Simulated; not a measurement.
Results of PBEsol (plane waves, PAW) for SiO₂ (C2/c, No. 15, 18 atoms in the cell; start mp-12787).

Run with plane-wave cutoff 500 eV, 10×10×6 k mesh (along the axes of the cell as run), gaussian smearing 0.02 eV, scalar-relativistic PAW data made under PBE.

Cell (relaxed at this level):

```cif
data_O24Si12
_chemical_formula_sum 'Si12 O24'
_space_group_name_H-M_alt 'C2/c'
_space_group_IT_number 15
_space_group_name_Hall '-C 2yc'
_cell_length_a 13.87765
_cell_length_b 4.93788
_cell_length_c 8.78259
_cell_angle_alpha 90.000
_cell_angle_beta 128.801
_cell_angle_gamma 90.000
loop_
_atom_site_label
_atom_site_type_symbol
_atom_site_symmetry_multiplicity
_atom_site_Wyckoff_symbol
_atom_site_fract_x
_atom_site_fract_y
_atom_site_fract_z
_atom_site_occupancy
Si1 Si 8 f 0.16688 0.24304 0.15451 1
Si2 Si 4 e 0.00000 0.02862 0.25000 1
O1 O 8 f 0.06481 0.22036 0.18786 1
O2 O 8 f 0.39536 0.33826 0.06852 1
O3 O 8 f 0.28614 0.05384 0.30951 1
```
(The calculation used a cell of 18 atoms; values per cell refer to that cell.)

Question: What does this level give for the band gap?

Answer: 
- band gap = 5.70 eV (on the SCF k mesh)

Note: the relaxation could not lower the start's symmetry, so the cell can be a saddle point above a distorted one.

The computed numbers hold no vibrational or temperature effects.

A start named mp-… is a Materials Project structure, which need not be a measured phase.
